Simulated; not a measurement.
## BiFeO$_{3}$ (space group R3m, No. 160; ferromagnetic; a cell from a computed database, its experimental status unchecked)

BiFeO3 is modelled in the trigonal space group R3m, hexagonal axes (No. 160), Pearson symbol hR5. Conventional cell: a = b = 5.6331 Å, c = 7.1743 Å, α = β = 90.00°, γ = 120.00°. Fe on 3a is coordinated by 3 O at 1.940 Å and 3 O at 2.142 Å. Bi on 3a is surrounded by 3 O at 2.186 Å (trigonal pyramidal). O on 9b is coordinated by 1 Fe at 1.940 Å and 1 Fe at 2.142 Å and 1 Bi at 2.186 Å. (Neighbours: up to the widest gap in distance over summed covalent radii, below 1.35, at either atom; cation-cation and far metal-metal contacts left out.)
(The calculation used a cell of 5 atoms; values per cell refer to that cell.)

All numbers come from an electronic-structure code, PBEsol+U (U_eff on d states: Fe 5.30 eV), PAW, cutoff 420 eV, without spin-orbit coupling. Settings: 8×8×8 k-points, 0.05 eV Fermi–Dirac smearing.

| Item | Result |
|---|---|
| Volume per atom | 13.14 Å³ |
| Density | 7.90 g/cm³ |
| Band gap | 1.32 eV (spin-flip: the band edges lie in opposite spin channels; uncertain, as the valence edge found is not a clean maximum) |
| Magnetic state | ferromagnetic |
| Total energy | -3673.872 eV/atom (σ→0; compares only within this code and set-up) |

The magnetic state is the one reached from the starting moments. Bulk BiFeO3 at room temperature is instead antiferromagnetic and has space group R3c, with tilted octahedra, which this 5-atom cell can't hold. With Bi present, leaving out spin-orbit coupling can change the band edges. Whether these cells are dynamically stable was not tested. The U values are a database's picks, fitted on other projectors than the ortho-atomic ones used here.
